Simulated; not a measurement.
**Short convergence ladders for LuTl (P4/mmm, 2 atoms in the cell)**

```yaml
crystal:
  lattice:
    - [3.57690, 0.00000, 0.00000]
    - [0.00000, 3.57690, 0.00000]
    - [0.00000, 0.00000, 3.92180]
  atoms:
    - { symbol: Lu, position: [0.00000, 0.00000, 0.00000] }
    - { symbol: Tl, position: [0.50000, 0.50000, 0.50000] }
```

Base method: LDA (PW92), default PAW files made with PBE (plane waves).

Base settings: basis.ecutwfc = 420 eV; kpoints.mp_grid.grid = 9 9 9; hamiltonian.xc = lda; hamiltonian.pseudopotentials = {kind: paw} (the program's default PAW files); scf.occupations.method = fermi_dirac; scf.occupations.width = 0.1 eV.

Core times come from one kind of shared machine, to one figure; runs under 30 s give none.

**Zone-centre phonons against the cutoff**

In this ladder: phonons.method = dfpt.

The mesh stays at the base's, so the ladder's end is converged at best in this setting alone.

Frequencies are those of the unrelaxed cell, without the LO-TO term of polar crystals.

Only quantities that move along the ladder and can be compared are tabulated.

```csv
basis.ecutwfc,highest zone-centre frequency (cm⁻¹),core time / last (rough)
210 eV,89.1,–
250 eV,87.1,–
295 eV,89.3,–
355 eV,86.9,0.5
420 eV,87.0,0.6
505 eV,87.1,0.9
630 eV,87.1,1
```

Coarsest basis.ecutwfc that holds the highest zone-centre frequency within 1 cm⁻¹ of the last step, with all finer ones: 355 eV; the step before is off by 2.2 cm⁻¹.

**The force threshold of a relaxation**

On LuTl (P4mm, 2 atoms in the cell): one atom moved by 0.15 angstrom.

In this ladder: relax = atoms.

The mesh stays at the base's, so the ladder's end is converged at best in this setting alone.

Only quantities that move along the ladder and can be compared are tabulated.

| relax.f_tol | largest force left (eV/Å) | relaxation steps |
|---|---|---|
| 0.2 eV/Å | 0.0124 | 2 |
| 0.1 eV/Å | 0.0124 | 2 |
| 0.05 eV/Å | 0.0126 | 3 |
| 0.03 eV/Å | 0.0126 | 3 |
| 0.02 eV/Å | 0.0126 | 3 |
| 0.01 eV/Å | 0.0005 | 4 |
| 0.005 eV/Å | 0.0003 | 4 |
| 0.002 eV/Å | 0.0003 | 5 |
| 0.001 eV/Å | 0.0003 | 5 |

Coarsest relax.f_tol that holds the largest force left within 0.01 eV/Å of the last step, with all finer ones: 0.01 eV/Å; the step before is off by 0.012 eV/Å.

On the base run: the starting cell comes from a database of computed structures (which also holds hypothetical and non-ambient phases and stackings), without a prior relaxation at this level. Its lattice was rescaled by up to half a per cent. In the base run, with a pressure of about -3 GPa the cell is away from its equilibrium volume at this level.

Keys are those of the program.
